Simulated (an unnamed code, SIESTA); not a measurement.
**Ga2HgTe4 (I-4, 7 atoms in the cell) computed with different codes at matched settings**

Relaxation of cell and atoms.

```
Ga2HgTe4
1.0
   -3.10161     3.10161     5.95895
    3.10161    -3.10161     5.95895
    3.10161     3.10161    -5.95895
Ga Hg Te
2 1 4
Direct
  0.50000   0.50000   0.00000
  0.25000   0.75000   0.50000
  0.00000   0.00000   0.00000
  0.60794   0.13692   0.02048
  0.86308   0.88356   0.47102
  0.11644   0.58746   0.97952
  0.41254   0.39206   0.52898
```

Shared settings, as the unnamed code writes them: kpoints.mp_grid.grid = 3 3 3; scf.occupations.method = fermi_dirac; scf.occupations.width = 0.01 eV. Potentials and cutoffs stand in the table.

```tsv
code	model	final volume (Å³/atom)	gap on the mesh (eV)	cutoff
unnamed code	PBEsol, PAW files made with PBE	31.38	0.732	default
SIESTA	GGA PBEsol, numerical atomic orbitals DZP, PseudoDojo PBEsol standard norm-conserving potentials (rewritten from UPF to PSML)	31.41	0.636	grid 350 Ry
```

Gaps are read on the mesh.

Spin-orbit coupling is off in both runs.

The spread over the programs that give each value: final volume within 0.04 Å³/atom; gap on the mesh within 0.096 eV. The close volumes hide different shapes: SIESTA's relaxed cell is longer along c and narrower across it than the unnamed code's, and the atoms sit differently too. The two gaps therefore belong to different geometries, and their difference isn't one of the codes at a fixed structure.

SIESTA uses small atom-centred bases, whose incompleteness enters pressures, forces and empty levels differently from a plane-wave cutoff. The programs treat the finite-basis stress differently while the cell relaxes: the unnamed code adds an estimate of it.

The starting cell comes from a database of computed structures (which also holds hypothetical and non-ambient phases and stackings), without a prior relaxation at this level.

Keys are those of the unnamed code.
